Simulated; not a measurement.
A computed series for SnTe: response to strain

The reference is SnTe in the rock salt structure (space group Fm-3m, No. 225).

```
CELL_PARAMETERS angstrom
      0.00000     3.18559     3.18559
      3.18559     0.00000     3.18559
      3.18559     3.18559     0.00000
ATOMIC_POSITIONS crystal
  Te 0.00000 0.00000 0.00000
  Sn 0.50000 0.50000 0.50000
```

Cartesian axes are those of the cell as printed.

Strains are applied to the cell and any free atomic positions relax; under biaxial strain the out-of-plane vector relaxes too.

Level of theory: r2SCAN, no spin-orbit coupling, earlier PAW set.

Notes on the quantities. pressure: mean of the normal stresses, compression positive.

```json
[
 {"variant": "base", "band gap": "0.13 eV", "pressure": "0.0 kbar", "gap character": "direct at L", "volume per atom": "32.33 Å³"},
 {"variant": "biaxial strain +3.11 %, plane normal [001], relaxed out of plane", "band gap": "0.24 eV", "pressure": "-21.8 kbar", "gap character": "direct at N", "volume per atom": "34.31 Å³"},
 {"variant": "biaxial strain −4.05 %, plane normal [110], relaxed out of plane", "band gap": "zero", "pressure": "2.9 GPa", "gap character": "–", "volume per atom": "30.53 Å³"},
 {"variant": "biaxial strain +0.19 %, plane normal [110], relaxed out of plane", "band gap": "0.12 eV", "pressure": "-1.1 kbar", "gap character": "indirect, S → R", "volume per atom": "32.41 Å³"},
 {"variant": "tensor shear ε_xz = +0.39 %", "band gap": "0.08 eV", "pressure": "0.0 kbar", "gap character": "indirect, S → R", "volume per atom": "32.33 Å³"}
]
```

A biaxial case was relaxed in a doubled cell and then solved in the primitive one. Spin-orbit coupling, missing from the scalar runs, can matter with Te. Whether these cells are dynamically stable was not tested. All final runs are without spin polarisation. The zero or small gap of SnTe can change with the level of theory. k-point labels follow each cell's own Brillouin zone.
